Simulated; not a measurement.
Start of a relaxation of fcc Ir (0 0 1) on ceria (0 0 1) (film strained to the substrate, started from cuts of the bulks and a machine-learned relaxation; slabs Ce6O10 and Ir12, which can lie off the formulas), prepared with a machine-learned potential:

```yaml
crystal:
  lattice:
    - [3.86398, 0.00000, 0.00218]
    - [0.00000, 3.86398, 0.00218]
    - [-0.30564, 1.62630, 28.01813]
  atoms:
    - { symbol: Ce, position: [0.01160, 0.94544, 0.13957] }
    - { symbol: Ce, position: [0.50423, 0.48700, 0.04536] }
    - { symbol: Ce, position: [0.02685, 0.86138, 0.33298] }
    - { symbol: Ce, position: [0.51958, 0.40243, 0.23632] }
    - { symbol: Ce, position: [0.03772, 0.78125, 0.52393] }
    - { symbol: Ce, position: [0.53220, 0.32098, 0.42972] }
    - { symbol: O, position: [0.50734, 0.96832, 0.08587] }
    - { symbol: O, position: [0.00731, 0.46967, 0.08597] }
    - { symbol: O, position: [0.52356, 0.88156, 0.28465] }
    - { symbol: O, position: [0.02358, 0.38154, 0.28465] }
    - { symbol: O, position: [0.01543, 0.42477, 0.18526] }
    - { symbol: O, position: [0.51533, 0.92445, 0.18523] }
    - { symbol: O, position: [0.53616, 0.79838, 0.48342] }
    - { symbol: O, position: [0.03477, 0.29847, 0.48332] }
    - { symbol: O, position: [0.03004, 0.33999, 0.38403] }
    - { symbol: O, position: [0.53038, 0.84008, 0.38406] }
    - { symbol: Ir, position: [0.47297, 0.71657, 0.68047] }
    - { symbol: Ir, position: [0.97788, 0.21609, 0.68073] }
    - { symbol: Ir, position: [0.96993, 0.74426, 0.61458] }
    - { symbol: Ir, position: [0.48005, 0.24696, 0.60784] }
    - { symbol: Ir, position: [0.48493, 0.65803, 0.81824] }
    - { symbol: Ir, position: [0.98553, 0.15469, 0.82076] }
    - { symbol: Ir, position: [0.98034, 0.68629, 0.75109] }
    - { symbol: Ir, position: [0.48240, 0.18829, 0.74848] }
    - { symbol: Ir, position: [0.49577, 0.60015, 0.95474] }
    - { symbol: Ir, position: [0.99656, 0.08651, 0.96145] }
    - { symbol: Ir, position: [0.99084, 0.62522, 0.88899] }
    - { symbol: Ir, position: [0.49089, 0.13038, 0.88836] }
```

These are PBE (plane waves to 420 eV, PAW) values and carry that method's errors. Scalar-relativistic, without spin–orbit coupling; the runs are not spin-polarised; cerium has no Hubbard term. Its k-point mesh 8×8×1, Fermi–Dirac width 0.05 eV.

Held fixed: cell quantities a, b, gamma; free forces relaxed under 0.04 eV/Å.

Problem. What does it relax into, and how much energy is released?

Solution. The energy falls by 1.230 eV, and the end has space group P1.

```yaml
crystal:
  lattice:
    - [3.86255, -0.00143, -0.10519]
    - [-0.00143, 3.86255, -0.10511]
    - [-1.08470, 0.84789, 28.05377]
  atoms:
    - { symbol: Ce, position: [0.03601, 0.79867, 0.13968] }
    - { symbol: Ce, position: [0.49126, 0.29741, 0.04487] }
    - { symbol: Ce, position: [0.12997, 0.79850, 0.33302] }
    - { symbol: Ce, position: [0.58234, 0.29926, 0.23629] }
    - { symbol: Ce, position: [0.22745, 0.79367, 0.52443] }
    - { symbol: Ce, position: [0.67881, 0.29642, 0.42963] }
    - { symbol: O, position: [0.51076, 0.79811, 0.08697] }
    - { symbol: O, position: [0.01083, 0.29847, 0.08700] }
    - { symbol: O, position: [0.60601, 0.79902, 0.28464] }
    - { symbol: O, position: [0.10572, 0.29933, 0.28466] }
    - { symbol: O, position: [0.05807, 0.29900, 0.18618] }
    - { symbol: O, position: [0.55790, 0.79940, 0.18615] }
    - { symbol: O, position: [0.70568, 0.79528, 0.48231] }
    - { symbol: O, position: [0.20537, 0.29518, 0.48232] }
    - { symbol: O, position: [0.15524, 0.29769, 0.38314] }
    - { symbol: O, position: [0.65490, 0.79780, 0.38314] }
    - { symbol: Ir, position: [0.32019, 0.78660, 0.68083] }
    - { symbol: Ir, position: [0.82004, 0.28653, 0.67966] }
    - { symbol: Ir, position: [0.78818, 0.78796, 0.61383] }
    - { symbol: Ir, position: [0.28857, 0.28801, 0.61389] }
    - { symbol: Ir, position: [0.38752, 0.78385, 0.81917] }
    - { symbol: Ir, position: [0.88756, 0.28386, 0.81936] }
    - { symbol: Ir, position: [0.85408, 0.78514, 0.74992] }
    - { symbol: Ir, position: [0.35418, 0.28510, 0.75011] }
    - { symbol: Ir, position: [0.45285, 0.78169, 0.95538] }
    - { symbol: Ir, position: [0.95279, 0.28133, 0.95546] }
    - { symbol: Ir, position: [0.92129, 0.78271, 0.88961] }
    - { symbol: Ir, position: [0.42064, 0.28316, 0.88846] }
```
